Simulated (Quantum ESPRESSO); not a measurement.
```
Mo2Rh
1.0
    2.71443     0.00000     0.00000
   -2.85316     2.71089     0.00000
    0.00000     0.00000    16.13751
Mo Rh
4 2
Direct
  0.00000   0.00000   0.18590
  0.00000   0.50000   0.81410
  0.00000   0.50000   0.56949
  0.00000   0.00000   0.43051
  0.00000   0.00000   0.69180
  0.00000   0.50000   0.30820
```

Method of the run: PBEsol, GBRV 1.5 ultrasoft (PBESOL) pseudopotentials (plane waves; Quantum ESPRESSO).

The set-up and first iterations of a Quantum ESPRESSO log for a (001) slab of Mo2Rh (cut from a parent of space group no. 69; 6 atoms in the cell):

```
     Presently no symmetry can be used with electric field
     G-vector sticks info
     --------------------
     sticks:   dense  smooth     PW     G-vecs:    dense   smooth      PW
     Sum         669     341    129                77537    27407    6263

     bravais-lattice index     =            0
     lattice parameter (alat)  =       5.1295  a.u.
     unit-cell volume          =     801.3521 (a.u.)^3
     number of atoms/cell      =            6
     number of atomic types    =            2
     number of electrons       =        86.00
     number of Kohn-Sham states=           52
     kinetic-energy cutoff     =      40.0000  Ry
     charge density cutoff     =     320.0000  Ry
     scf convergence threshold =      1.0E-10
     mixing beta               =       0.2000
     number of iterations used =            8  local-TF  mixing
     Exchange-correlation= SLA  PW   PSX  PSC
                           (   1   4  10   8   0   0   0)

   [... lines left out ...]
         2        Mo     tau(   2) = (   0.4744469   0.4993466   4.8398757  )
         3        Mo     tau(   3) = (   0.4744469   0.4993466   3.3856681  )
         4        Mo     tau(   4) = (   1.0000000   0.0000001   2.5594094  )
         5        Rh     tau(   5) = (   0.0000000   0.0000000   4.1127808  )
         6        Rh     tau(   6) = (   0.4744469   0.4993466   1.8322967  )

     number of k points=    34  Gaussian smearing, width (Ry)=  0.0073
                       cart. coord. in units 2pi/alat
        k(    1) = (   0.0000000   0.0000000   0.0000000), wk =   0.0312500
        k(    2) = (  -0.0000000   0.1251636   0.0000000), wk =   0.0625000
        k(    3) = (  -0.0000000   0.2503271   0.0000000), wk =   0.0625000
   [... 31 lines left out ...]

     Dense  grid:    77537 G-vectors     FFT dimensions: (  30,  45, 180)

     Smooth grid:    27407 G-vectors     FFT dimensions: (  24,  30, 125)

     Initial potential from superposition of free atoms

     starting charge      84.9960, renormalised to      86.0000

     negative rho (up, down):  1.071E-01 0.000E+00

     Adding external electric field

     Computed dipole along edir(3) :
        Dipole                0.1019 Ry au,          0.2590 Debye
        Dipole field          0.0016 Ry au,

        Potential amp.       -0.0926 Ry
        Total length         28.9707 bohr
     Self-consistent Calculation

     iteration #  1     ecut=    40.00 Ry     beta= 0.20

     negative rho (up, down):  1.079E-01 0.000E+00

     Adding external electric field

     Computed dipole along edir(3) :
        Dipole                0.0563 Ry au,          0.1431 Debye
        Dipole field          0.0009 Ry au,

        Potential amp.       -0.0512 Ry
        Total length         28.9707 bohr

     total energy              =    -899.78021473 Ry
     estimated scf accuracy    <      14.20916946 Ry

     iteration #  2     ecut=    40.00 Ry     beta= 0.20

     negative rho (up, down):  1.088E-01 0.000E+00

     Adding external electric field

     Computed dipole along edir(3) :
        Dipole                0.0664 Ry au,          0.1689 Debye
        Dipole field          0.0010 Ry au,

        Potential amp.       -0.0604 Ry
        Total length         28.9707 bohr

     total energy              =    -899.69744213 Ry
     estimated scf accuracy    <       3.34220800 Ry

     iteration #  3     ecut=    40.00 Ry     beta= 0.20

     negative rho (up, down):  1.117E-01 0.000E+00

     Adding external electric field

     Computed dipole along edir(3) :
        Dipole                0.0714 Ry au,          0.1814 Debye
        Dipole field          0.0011 Ry au,

        Potential amp.       -0.0649 Ry
        Total length         28.9707 bohr

     total energy              =    -899.39307051 Ry
     estimated scf accuracy    <       2.08516663 Ry
```

**Question.** How does the run end?

**Answer.** The run converged in 37 iterations. Its thresholds were met; that alone does not show that basis and mesh suffice. It ends on: free energy E − TS -12237.5887 eV; Fermi level (on the code's own zero) 15.03 eV; largest force (vector length) 0.433 eV/Å. The log goes on:

```
   [... 32 blocks of this kind left out ...]

     iteration # 36     ecut=    40.00 Ry     beta= 0.20

     negative rho (up, down):  1.153E-01 0.000E+00

   [... lines left out ...]

     Computed dipole along edir(3) :
        Dipole                0.0133 Ry au,          0.0338 Debye
        Dipole field          0.0002 Ry au,

        Potential amp.       -0.0121 Ry
        Total length         28.9707 bohr

     total energy              =    -899.44618084 Ry
     estimated scf accuracy    <          3.9E-10 Ry

     iteration # 37     ecut=    40.00 Ry     beta= 0.20

     negative rho (up, down):  1.153E-01 0.000E+00

     Adding external electric field

     Computed dipole along edir(3) :
        Dipole                0.0133 Ry au,          0.0337 Debye
        Dipole field          0.0002 Ry au,

        Potential amp.       -0.0121 Ry
        Total length         28.9707 bohr
     End of self-consistent calculation

     the Fermi energy is    15.0305 ev

!    total energy              =    -899.44618084 Ry
     estimated scf accuracy    <          1.0E-10 Ry
     smearing contrib. (-TS)   =      -0.00305994 Ry
     internal energy E=F+TS    =    -899.44312090 Ry

     electric field correction =       0.00000276 Ry

     convergence has been achieved in  37 iterations

     negative rho (up, down):  1.153E-01 0.000E+00

     Forces acting on atoms (cartesian axes, Ry/au):

     atom    1 type  1   force =    -0.00000000    0.00000000    0.01665854
     atom    2 type  1   force =     0.00000001   -0.00000000   -0.01682372
     atom    3 type  1   force =    -0.00000000   -0.00000000    0.01228300
     atom    4 type  1   force =    -0.00000000   -0.00000000   -0.01223155
     atom    5 type  2   force =     0.00000000   -0.00000000   -0.00367531
     atom    6 type  2   force =    -0.00000000    0.00000001    0.00378905

     Total force =     0.029814     Total SCF correction =     0.000062

   JOB DONE.
```

For comparison: a first run was changed to give this one (vacuum of 6 angstrom (first run: 14 Å); tstress: true → default; tefield: default → true; dipfield: default → true; edir: default → 3; emaxpos: default → 0.97; eopreg: default → 0.05; and 1 further keys), and from it to this one the free energy drops by 3.1 meV/atom and the largest force goes from 0.464 to 0.433 eV/Å.

The starting cell comes from a database of computed structures (which also holds hypothetical and non-ambient phases and stackings), without a prior relaxation at this level. The slab is cut from that crystal, and its faces are unrelaxed. Its lattice was rescaled by up to half a per cent. Spin polarisation is off.

The run was DFT, PBEsol, plane waves, GBRV 1.5 ultrasoft (PBESOL) pseudopotentials. Main settings of its input:

| setting | value |
|---|---|
| ecutwfc | 40 Ry |
| ecutrho | 320 Ry |
| occupations | smearing |
| smearing | gauss |
| degauss | 0.0073499 Ry |
| mixing_mode | local-TF |
| potentials | {Mo: mo_pbesol_v1.uspp.F.UPF, Rh: rh_pbesol_v1.4.uspp.F.UPF} |
| K_POINTS | automatic 8 8 1 0 0 0 |
| tefield | true |
| dipfield | true |
| edir | 3 |
| emaxpos | 0.97 |
